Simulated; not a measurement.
**Response to strain in Cs2AgBiBr6**

Consider Cs₂AgBiBr₆ (space group Fm-3m, No. 225).

```xyz
10
Lattice="0.0000 5.7385 5.7385 5.7385 0.0000 5.7385 5.7385 5.7385 0.0000" Properties=species:S:1:pos:R:3 pbc="T T T"
Cs     2.8692     2.8692     2.8692
Cs     8.6077     8.6077     8.6077
Ag     5.7385     5.7385     5.7385
Bi     0.0000     0.0000     0.0000
Br     2.8848     5.7385     5.7385
Br     8.5921     5.7385     5.7385
Br     5.7385     2.8848     5.7385
Br     5.7385     8.5921     5.7385
Br     5.7385     5.7385     2.8848
Br     5.7385     5.7385     8.5921
```

Cartesian axes are those of the cell as printed.

Strains are applied to the cell and any free atomic positions relax; under biaxial strain the out-of-plane vector relaxes too; under stress the whole cell relaxes.

Calculations: PBE, PAW, 420 eV (scalar-relativistic without spin-orbit coupling), earlier PAW set.

Notes on the quantities. pressure: mean of the normal stresses, compression positive; energy relative to the base: free energy F.

| change | gap character | pressure | band gap | smallest direct gap | energy relative to the base |
|---|---|---|---|---|---|
| base | indirect, X → L | 0.01 GPa | 1.33 eV | 2.31 eV | 0 meV/atom |
| biaxial strain −2.05 %, plane normal [111], relaxed out of plane | indirect, F → L | 0.41 GPa | 1.28 eV | 2.28 eV | +2.9 meV/atom |
| biaxial strain +2.75 %, plane normal [111], relaxed out of plane | indirect, F → T | -0.47 GPa | 1.31 eV | 2.20 eV | +4.6 meV/atom |
| isotropic strain +4.08 % | indirect, X → L | -1.70 GPa | 1.52 eV | 2.27 eV | +30 meV/atom |
| uniaxial strain ε_xx = −0.63 % | indirect, M → N | 0.14 GPa | 1.29 eV | 2.31 eV | +0.2 meV/atom |
| uniaxial strain ε_yy = +4.87 % | indirect, X → N | -0.71 GPa | 1.30 eV | 2.26 eV | +6.4 meV/atom |
| tensor shear ε_xy = +2.65 % | indirect, T → R | 0.03 GPa | 1.30 eV | 2.25 eV | +2.2 meV/atom |
| uniaxial stress, 1 GPa tension along z | indirect, X → N | – | 1.15 eV | 2.23 eV | +14 meV/atom |
| tensor shear ε_yz = −0.22 % | indirect, T → R | 0.01 GPa | 1.33 eV | 2.30 eV | 0.0 meV/atom |

Spin-orbit coupling, missing from the scalar runs, can matter with Bi. Stability under load was not tested beyond the relaxation. Labels are those of the standard path for the cell's own space group.
